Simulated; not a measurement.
Base system: AlSb in the zinc blende structure (space group F-43m, No. 216; a = 6.226 Å). Axes: x, y, z lie along the cube axes.

Structures relaxed with Kohn–Sham DFT with the PBE functional, run with PAW and 420 eV plane waves, scalar-relativistic without spin-orbit coupling.

Base:

Simulated powder pattern, Cu Kα1, λ = 1.54056 Å (kinematic, ideal powder, no thermal factors, no anomalous dispersion; the 10 strongest lines at most, above 2 %, up to 2θ = 90°):

```
2θ (°)  I/Imax (%)    hkl
------  ----------  -----
24.75          100  (111)
28.65           29  (200)
40.97           55  (220)
48.46           48  (311)
50.76          8.0  (222)
59.33          9.1  (400)
65.28           19  (331)
67.19           10  (420)
74.62           18  (422)
80.02           14  (511)
```

One thing is altered: the cell is compressed by 1.06 % along y with no lateral relaxation, atoms relaxed at fixed cell.

After the change:

Simulated powder pattern, Cu Kα1, λ = 1.54056 Å (kinematic, ideal powder, no thermal factors, no anomalous dispersion; the 10 strongest lines at most, above 2 %, up to 2θ = 90°):

```
2θ (°)  I/Imax (%)    hkl
------  ----------  -----
24.84          100  (111)
28.65           20  (200)
28.97          9.6  (002)
40.97           19  (220)
41.20           37  (202)
48.51           32  (311)
48.91           16  (113)
50.95          7.9  (222)
65.65           13  (313)
74.78           12  (422)
```

The indices refer to the base's conventional cell; one index is shown for lines that coincide. The space group is now I-4m2 (No. 119).

The cells carry an imposed strain or load. Stability against distortions was not tested.
